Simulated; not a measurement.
Start of a relaxation of WSe2 on MoSe2 (MoSe2 trigonal-prismatic (1H); WSe2 trigonal-prismatic (1H); with Se of the lower layer towards Se of the upper; layers strained to one cell):

```yaml
crystal:
  lattice:
    - [3.28228, 0.00000, 0.00000]
    - [-1.64114, 2.84254, 0.00000]
    - [0.00000, 0.00000, 27.80000]
  atoms:
    - { symbol: Se, position: [0.66667, 0.33333, 0.32374] }
    - { symbol: Mo, position: [0.33333, 0.66667, 0.38381] }
    - { symbol: Se, position: [0.66667, 0.33333, 0.44388] }
    - { symbol: Se, position: [0.00000, 0.00000, 0.55540] }
    - { symbol: W, position: [0.66667, 0.33333, 0.61583] }
    - { symbol: Se, position: [0.00000, 0.00000, 0.67626] }
```

These are PBE (plane waves to 420 eV, PAW) values and carry that method's errors. No spin–orbit coupling; the runs are not spin-polarised. Its k-point mesh 12×12×1, Fermi–Dirac width 0.01 eV. A dipole correction is on.

Without a dispersion term the force test is met over a range of spacings. Held fixed: the whole cell; free forces relaxed under 0.012 eV/Å.

**Question.** What does it relax into, and how much energy is released?

**Answer.** The energy falls by 0.061 eV, and the end has space group P3m1, which the start had and the run cannot lower; the largest move of an atom within the cell is 0.646 Å (Se6).

```yaml
crystal:
  lattice:
    - [3.28228, 0.00000, 0.00000]
    - [-1.64114, 2.84254, 0.00000]
    - [0.00000, 0.00000, 27.80000]
  atoms:
    - { symbol: Se, position: [0.66667, 0.33333, 0.30052] }
    - { symbol: Mo, position: [0.33333, 0.66667, 0.36103] }
    - { symbol: Se, position: [0.66667, 0.33333, 0.42154] }
    - { symbol: Se, position: [0.00000, 0.00000, 0.57773] }
    - { symbol: W, position: [0.66667, 0.33333, 0.63861] }
    - { symbol: Se, position: [0.00000, 0.00000, 0.69949] }
```
